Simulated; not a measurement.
An input for (SrTiO3)4/(BaTiO3)4 cubic perovskite (001) superlattice on KTaO3 (BaTiO3 held in this type, which need not be the stable form; untilted and non-polar, as the cell's symmetry holds it, where a distortion can lie lower):

Input:
```yaml
crystal:
  lattice:
    - [4.024596278, 0.0, 0.0]
    - [0.0, 4.024596278, 0.0]
    - [0.0, 0.0, 31.596856815]
  atoms:
    - { symbol: Sr, position: [0.0, 0.0, -0.000941983] }
    - { symbol: O, position: [0.5, 0.5, -0.000987494] }
    - { symbol: Ti, position: [0.5, 0.5, 0.060552757] }
    - { symbol: O, position: [0.5, 0.0, 0.060569141] }
    - { symbol: O, position: [0.0, 0.5, 0.060569141] }
    - { symbol: Sr, position: [0.0, 0.0, 0.121978411] }
    - { symbol: O, position: [0.5, 0.5, 0.12199514] }
    - { symbol: Ti, position: [0.5, 0.5, 0.183477408] }
    - { symbol: O, position: [0.5, 0.0, 0.183477408] }
    - { symbol: O, position: [0.0, 0.5, 0.183477408] }
    - { symbol: Sr, position: [0.0, 0.0, 0.244976404] }
    - { symbol: O, position: [0.5, 0.5, 0.244959675] }
    - { symbol: Ti, position: [0.5, 0.5, 0.306402058] }
    - { symbol: O, position: [0.5, 0.0, 0.306385674] }
    - { symbol: O, position: [0.0, 0.5, 0.306385674] }
    - { symbol: Sr, position: [0.0, 0.0, 0.367896798] }
    - { symbol: O, position: [0.5, 0.5, 0.367942309] }
    - { symbol: Ti, position: [0.5, 0.5, 0.429172538] }
    - { symbol: O, position: [0.5, 0.0, 0.428327564] }
    - { symbol: O, position: [0.0, 0.5, 0.428327564] }
    - { symbol: Ba, position: [0.0, 0.0, 0.492760947] }
    - { symbol: O, position: [0.5, 0.5, 0.492937321] }
    - { symbol: Ti, position: [0.5, 0.5, 0.556349345] }
    - { symbol: O, position: [0.5, 0.0, 0.556318609] }
    - { symbol: O, position: [0.0, 0.5, 0.556318609] }
    - { symbol: Ba, position: [0.0, 0.0, 0.619936988] }
    - { symbol: O, position: [0.5, 0.5, 0.619939061] }
    - { symbol: Ti, position: [0.5, 0.5, 0.683477408] }
    - { symbol: O, position: [0.5, 0.0, 0.683477408] }
    - { symbol: O, position: [0.0, 0.5, 0.683477408] }
    - { symbol: Ba, position: [0.0, 0.0, 0.747017827] }
    - { symbol: O, position: [0.5, 0.5, 0.747015754] }
    - { symbol: Ti, position: [0.5, 0.5, 0.81060547] }
    - { symbol: O, position: [0.5, 0.0, 0.810636206] }
    - { symbol: O, position: [0.0, 0.5, 0.810636206] }
    - { symbol: Ba, position: [0.0, 0.0, 0.874193868] }
    - { symbol: O, position: [0.5, 0.5, 0.874017494] }
    - { symbol: Ti, position: [0.5, 0.5, 0.937782277] }
    - { symbol: O, position: [0.5, 0.0, 0.938627251] }
    - { symbol: O, position: [0.0, 0.5, 0.938627251] }
basis:
  ecutwfc: 500
  ecutrho_ratio: 4
  xc_grid: 4
kpoints:
  mp_grid: { grid: [6, 6, 1] }
hamiltonian:
  xc: r2scan
  dispersion: none
  pseudopotentials: { kind: paw }
scf:
  n_extra_bands: 22
  occupations: { method: fermi_dirac, width: 0.01 }
  convergence: { dr2_threshold: 0.000000001 }
output:
  eigenstates:
    kpoints:
      - [0, 0, 0]
      - [0, 0, 0.5]
      - [0.5, 0.5, 0]
      - [0.5, 0, 0]
      - [0, 0.5, 0]
    e_range: [-4, 6]
    localisation: true
  eigenvalues: true
```

Calculation: r2SCAN (plane waves to 500 eV, PAW). Scalar-relativistic, without spin–orbit coupling; the runs are not spin-polarised. Its k-point mesh 6×6×1, Fermi–Dirac width 0.01 eV.

Question: What does the end of the output print (band table and long remarks left out, numbers rounded to eight decimals)?

Answer: 
```
SCF converged after 12 iterations
Free energy (F): -71833.519960 eV
Harris-Foulkes:  -71833.519960 eV  (|F-HF|=3.35e-10)
Internal energy: -71833.519960 eV  (E = F + TS)
E sigma→0 (E₀):  -71833.519960 eV
Fermi energy:    10.420780 eV
--- Per-component energies (eV) ---
  E_band       = -1813.860549
  E_kinetic    = 8068.765124
  E_local      = -18492.864228  (includes V_loc(G=0)·N_el)
  E_nonlocal   = 2172.567965
  E_hartree    = 6831.802606
  E_xc         = -3819.295696
  E_vxc        = -4943.034271  (∫ρ·V_xc dr)
  E_paw        = -44131.969630  (= ΣΔE_a)
  E_vpaw       = -2586.778973  (= ΣTr[D̂ρ^β])
  E_aug_tail   = 0.025739  (compensation charges beyond the density's cutoff)
  E_vtau       = 303.853622  (kinetic-family band-sum trace: ∫τ·v_τ [+ j·A + Jᵃ·Aᵃ] dr)
  E_ewald      = -22459.455119
  E_core_change = -3.096722  (= ΣΔE_core)
  E_smearing   = 0.000000  (= −TS)
  E_closure    = 0.000000  (closes the sum)
  Σ components = -71833.519960   (vs F -71833.519960, Δ=0.00e0)
```

Cost: about 3 core-minutes (a rough figure).
